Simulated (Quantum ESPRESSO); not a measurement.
Input and output of a zone-centre phonon calculation for LaGe3Ir (I4mm, 5 atoms in the cell) (Quantum ESPRESSO).

Level of theory: LDA (PZ), GBRV 1.5 ultrasoft (LDA) pseudopotentials (plane waves; Quantum ESPRESSO).

```yaml
crystal:
  lattice:
    - [-2.23029, 2.23029, 5.06692]
    - [2.23029, -2.23029, 5.06692]
    - [2.23029, 2.23029, -5.06692]
  atoms:
    - { symbol: La, position: [0.57853, 0.57853, 0.00000] }
    - { symbol: Ge, position: [0.34263, 0.84263, 0.50000] }
    - { symbol: Ge, position: [0.84263, 0.34263, 0.50000] }
    - { symbol: Ge, position: [0.00049, 0.00049, 0.00000] }
    - { symbol: Ir, position: [0.23877, 0.23877, 0.00000] }
```

Reference input (self-consistent single point, DFT, LDA (PZ), plane waves, GBRV 1.5 ultrasoft (LDA) pseudopotentials): ecutwfc = 50 Ry; ecutrho = 400 Ry; occupations = smearing; smearing = gauss; degauss = 0.0073499 Ry; potentials = {La: la_lda_v1.uspp.F.UPF, Ge: ge_lda_v1.4.uspp.F.UPF, Ir: ir_lda_v1.2.uspp.F.UPF}; K_POINTS = automatic 5 5 5 0 0 0; conv_thr = 1e-09 Ry; mixing_beta = 0.4. This run's input differs from it in these lines:

```diff
@@ -13,4 +13,4 @@
     ntyp = 3
-    ecutwfc = 50
-    ecutrho = 400
+    ecutwfc = 25
+    ecutrho = 200
     occupations = 'smearing'
```

Step 2 (ph.x):

```fortran
phonons at the zone centre
&inputph
    outdir = './tmp/'
    tr2_ph = 1.0d-14
    fildyn = 'dyn.G'
/
0.0 0.0 0.0
```

Step 3 (dynmat.x):

```fortran
&input
    fildyn = 'dyn.G'
    asr = 'crystal'
/
```

Output, abridged:

Output of step 1:

```
     Self-consistent Calculation

     iteration #  1     ecut=    25.00 Ry     beta= 0.40

---- Real-time Memory Report at c_bands before calling an iterative solver
           341 MiB given to the printing process from OS
            58 MiB allocation reported by mallinfo(arena+hblkhd)
------------------

     negative rho (up, down):  3.726E-01 0.000E+00

     total energy              =    -922.76325598 Ry
     estimated scf accuracy    <       1.35377055 Ry

     iteration #  2     ecut=    25.00 Ry     beta= 0.40

---- Real-time Memory Report at c_bands before calling an iterative solver
   [... lines left out ...]
           370 MiB given to the printing process from OS
            75 MiB allocation reported by mallinfo(arena+hblkhd)
------------------

     negative rho (up, down):  3.678E-01 0.000E+00

     total energy              =    -923.23924639 Ry
     estimated scf accuracy    <       0.00000002 Ry

     iteration # 13     ecut=    25.00 Ry     beta= 0.40

---- Real-time Memory Report at c_bands before calling an iterative solver
           370 MiB given to the printing process from OS
            75 MiB allocation reported by mallinfo(arena+hblkhd)
------------------

     negative rho (up, down):  3.678E-01 0.000E+00
     End of self-consistent calculation

     the Fermi energy is    13.5055 ev

!    total energy              =    -923.23924640 Ry
     estimated scf accuracy    <          5.2E-10 Ry
     smearing contrib. (-TS)   =      -0.00057662 Ry
     internal energy E=F+TS    =    -923.23866977 Ry

     convergence has been achieved in  13 iterations

     negative rho (up, down):  3.678E-01 0.000E+00

     Forces acting on atoms (cartesian axes, Ry/au):

     atom    1 type  1   force =     0.00000000    0.00000000    0.00022577
     atom    2 type  2   force =     0.00000000    0.00000000   -0.00662115
     atom    3 type  2   force =     0.00000000    0.00000000   -0.00662115
     atom    4 type  2   force =     0.00000000    0.00000000    0.00849124
     atom    5 type  3   force =     0.00000000    0.00000000    0.00452529

     Total force =     0.013428     Total SCF correction =     0.000046

     negative rho (up, down):  3.678E-01 0.000E+00
          total   stress  (Ry/bohr**3)                   (kbar)     P=     -586.61
  -0.00397796   0.00000000   0.00000000         -585.18        0.00        0.00
   0.00000000  -0.00397796   0.00000000            0.00     -585.18        0.00
   0.00000000   0.00000000  -0.00400720            0.00        0.00     -589.48

   JOB DONE.
```

Output of step 2:

```
     Reading xml data from directory:

     ./tmp/pwscf.save/

     G-vector sticks info
     --------------------
     sticks:   dense  smooth     PW     G-vecs:    dense   smooth      PW
     Sum        1817     897    283                32467    11467    2025

     negative rho (up, down):  3.678E-01 0.000E+00
     Reading collected, re-writing distributed wavefunctions in ./tmp/

     Number and degeneracy of irreps per q-point
       N         xq(1)         xq(2)         xq(3)   N irreps
       1   0.000000000   0.000000000   0.000000000      10
        1   1   1   1   1   2   2   2   2   2

     Calculation of q =    0.0000000   0.0000000   0.0000000

     phonons at the zone centre

     bravais-lattice index     =            0
   [... lines left out ...]

     Representation     3      1 modes -  To be done

     Representation     4      1 modes -  To be done

     Representation     5      1 modes -  To be done

     Representation     6      2 modes -  To be done

     Representation     7      2 modes -  To be done

     Representation     8      2 modes -  To be done

     Representation     9      2 modes -  To be done

     Representation    10      2 modes -  To be done

     Alpha used in Ewald sum =   1.8000

     negative rho (up, down):  3.678E-01 0.000E+00
     Representation #   1 mode #   1

     Self-consistent Calculation

      iter #   1   av.it.:   7.6
      thresh= 1.000E-02 alpha_mix =  0.700 |ddv_scf|^2 =  2.464E-05

      iter #   2   av.it.:  14.4
      thresh= 4.964E-04 alpha_mix =  0.700 |ddv_scf|^2 =  6.680E-05

   [... 10 blocks of this kind left out ...]

      iter #  13   av.it.:  12.7
      thresh= 3.244E-08 alpha_mix =  0.700 |ddv_scf|^2 =  1.490E-15
     End of self-consistent calculation

     Convergence has been achieved

     Representation #   2 mode #   2

     Self-consistent Calculation

      iter #   1   av.it.:   6.0
      thresh= 1.000E-02 alpha_mix =  0.700 |ddv_scf|^2 =  5.358E-06

      iter #   2   av.it.:  14.1
      thresh= 2.315E-04 alpha_mix =  0.700 |ddv_scf|^2 =  1.413E-05

   [... 9 blocks of this kind left out ...]

      iter #  12   av.it.:  13.7
      thresh= 1.007E-08 alpha_mix =  0.700 |ddv_scf|^2 =  4.621E-15

     End of self-consistent calculation

     Convergence has been achieved

   [... 7 blocks of this kind left out ...]

     Representation #  10 modes #  14  15

     Self-consistent Calculation

      iter #   1   av.it.:   7.7
      thresh= 1.000E-02 alpha_mix =  0.700 |ddv_scf|^2 =  2.769E-06

      iter #   2   av.it.:  15.8
   [... lines left out ...]
     freq (   4-   5) =         85.1  [cm-1]   --> E    G_5 D_5    I+R
     freq (   6-   6) =        101.9  [cm-1]   --> A_1  G_1 D_1    I+R
     freq (   7-   8) =        109.2  [cm-1]   --> E    G_5 D_5    I+R
     freq (   9-   9) =        149.1  [cm-1]   --> B_1  G_3 D_2    R
     freq (  10-  11) =        155.5  [cm-1]   --> E    G_5 D_5    I+R
     freq (  12-  12) =        189.1  [cm-1]   --> A_1  G_1 D_1    I+R
     freq (  13-  13) =        229.2  [cm-1]   --> A_1  G_1 D_1    I+R
     freq (  14-  15) =        239.1  [cm-1]   --> E    G_5 D_5    I+R
   JOB DONE.
```

Output of step 3:

```
     diagonalizing the dynamical matrix ...

 q =      0.00000000     0.00000000     0.00000000
 **************************************************************************
     freq (    1) =      -0.000000 [THz] =      -0.000004 [cm-1]
 ( -0.050397   0.000000     0.039847   0.000000    -0.442575   0.000000   )
 ( -0.050397   0.000000     0.039847   0.000000    -0.442575   0.000000   )
 ( -0.050397   0.000000     0.039847   0.000000    -0.442575   0.000000   )
 ( -0.050397   0.000000     0.039847   0.000000    -0.442575   0.000000   )
 ( -0.050397   0.000000     0.039847   0.000000    -0.442575   0.000000   )
     freq (    2) =       0.000000 [THz] =       0.000001 [cm-1]
 ( -0.414987   0.000000    -0.163485   0.000000     0.032536   0.000000   )
   [... lines left out ...]
     freq (   15) =       7.166248 [THz] =     239.040300 [cm-1]
 ( -0.015848   0.000000     0.023241   0.000000    -0.000000   0.000000   )
 (  0.531114   0.000000     0.133512   0.000000     0.000000   0.000000   )
 ( -0.091039   0.000000    -0.778902   0.000000     0.000000   0.000000   )
 (  0.019956   0.000000    -0.029266   0.000000    -0.000000   0.000000   )
 ( -0.162373   0.000000     0.238126   0.000000     0.000000   0.000000   )
 **************************************************************************
```

The run converged in 13 iterations. 

Summary of the result:
| Property | Value |
|---|---|
| Free energy E − TS | -12561.3099 eV |
| Fermi level (on the code's own zero) | 13.51 eV |
| Pressure | -58.66 GPa |
| Largest force (vector length) | 0.218 eV/Å |
| Zone-centre frequencies (cm⁻¹; negative means imaginary) | 0, 0, 0, 85, 85, 102, 110, 110, 149, 156, 156, 189, 229, 239, 239 |

The starting cell comes from a database of computed structures (which also holds hypothetical and non-ambient phases and stackings), without a prior relaxation at this level. Its lattice was rescaled by up to half a per cent. Spin polarisation is off. The cutoff of 25 Ry is too low for the pressure and the total energy: at 50 Ry the same cell gives -5.93 GPa and -12566.65 eV, so most of the large negative pressure here is an artefact of the small basis. The frequencies belong to this low cutoff and to the unrelaxed cell, too.
